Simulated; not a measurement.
The slab is beta-cristobalite SiO2(111) with single silanols, 2x2 cell, lowest Si atoms H-capped and held; cell 10.3 x 10.3 Å at 60°; in-plane lattice constant set by hand; about 7 Å thick over the host's atoms, 24 atoms held. The numbers are results of PBE-D3(BJ) (plane waves to 420 eV, PAW), not measurements. k mesh 1 x 1 x 1. The slab states were run without spin polarisation. Results hold for this slab, coverage and mesh. Barriers come from a climbing-image nudged elastic band between relaxed ends, or a saddle search from its top (force threshold 0.05 eV/Å), without zero-point or thermal terms. A partial Hessian shows a single imaginary mode at the top, within the atoms moved. The ends were relaxed from one prepared geometry each.

Elementary step: the surface fragment of ZrCl4 exchanges a second ligand with a neighbouring O-H group. It starts from the surface left by an earlier step (ZrCl4 exchanges a ligand with a surface O-H group and HCl forms), after HCl has left. Bonds to break: O(48)-H(49), Zr(a0)-Cl(a1). Bonds to form or keep: O(48)-Zr(a0), H(49)-Cl(a1).

Relaxed start, atoms near the reaction:

| atom | x (Å) | y (Å) | z (Å) |
|---|---|---|---|
| Si(0) | -0.077 | 0.073 | 7.630 |
| Si(5) | -0.361 | -2.897 | 6.616 |
| Si(9) | -2.649 | 1.582 | 6.602 |
| Si(12) | -2.931 | 4.571 | 7.559 |
| O(16) | -0.185 | -1.283 | 6.730 |
| O(17) | 1.397 | 0.757 | 7.495 |
| O(18) | -1.165 | 1.193 | 7.135 |
| O(27) | -1.834 | -3.325 | 7.137 |
| O(29) | 0.760 | -3.704 | 7.491 |
| O(34) | -3.761 | 0.816 | 7.506 |
| O(48) | -0.345 | -0.379 | 9.177 |
| H(49) | -0.186 | 0.293 | 9.857 |
| O(50) | -2.661 | 4.153 | 9.139 |
| O(52) | 2.544 | 4.227 | 9.224 |
| H(53) | 1.834 | 3.814 | 9.741 |
| Zr(a0) | -2.266 | 3.487 | 10.862 |
| Cl(a1) | -0.052 | 2.606 | 10.843 |
| Cl(a3) | -2.414 | 5.221 | 12.417 |
| Cl(a4) | -3.785 | 1.767 | 11.391 |

**Question.** Is there a barrier, and what are it and the reaction energy?

**Answer.** Barrier 1.20 eV forward and 0.33 eV back, reaction energy +0.87 eV (the top comes from a saddle search started at the highest image of an unfinished band).

**Question.** How long are the bonds that change, at the top of the path?

**Answer.** 
```tsv
pair	start (Å)	top (Å)	end (Å)
O(48)-H(49)	0.97	1.43	2.27
O(48)-Zr(a0)	4.63	2.12	2.00
H(49)-Cl(a1)	2.52	1.41	1.30
Zr(a0)-Cl(a1)	2.38	3.17	4.42
```

The cristobalite slab is an idealised model of a hydroxylated silica surface, not a relaxed bulk phase.
